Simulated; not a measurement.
**LaCo5: response to strain**

Take LaCo$_{5}$ (space group P6/mmm, No. 191; a = 4.9328 Å, c = 3.9284 Å; ferromagnetic) as the base. Axes: x lies along a and z along c of the hexagonal cell.

Strains are applied to the cell and any free atomic positions relax; under biaxial strain the out-of-plane vector relaxes too.

All numbers come from an electronic-structure code, PBEsol, PAW, cutoff 420 eV, without spin-orbit coupling.

Notes on the quantities. pressure: mean of the normal stresses, compression positive.

```csv
case,pressure,volume per atom,space group,largest site moment
base,0.0 GPa,13.80 Å³,P6/mmm (No. 191),1.48 μB
"biaxial strain +0.51 %, plane normal [001], relaxed out of plane",-0.6 GPa,13.87 Å³,P6/mmm (No. 191),1.50 μB
"biaxial strain +0.72 %, plane normal [001], relaxed out of plane",-0.8 GPa,13.90 Å³,P6/mmm (No. 191),1.50 μB
isotropic strain −2.19 %,11.9 GPa,12.91 Å³,P6/mmm (No. 191),1.41 μB
uniaxial strain ε_yy = +4.35 %,-5.2 GPa,14.40 Å³,Cmmm (No. 65),1.53 μB
```

Other magnetic orders, which the real material may have, were not ruled out. Without a gap, meshes like the base's 11×11×12 leave anisotropic stresses uncertain by several tenths of a GPa, and small strain energies with them. Whether these cells are dynamically stable was not tested.
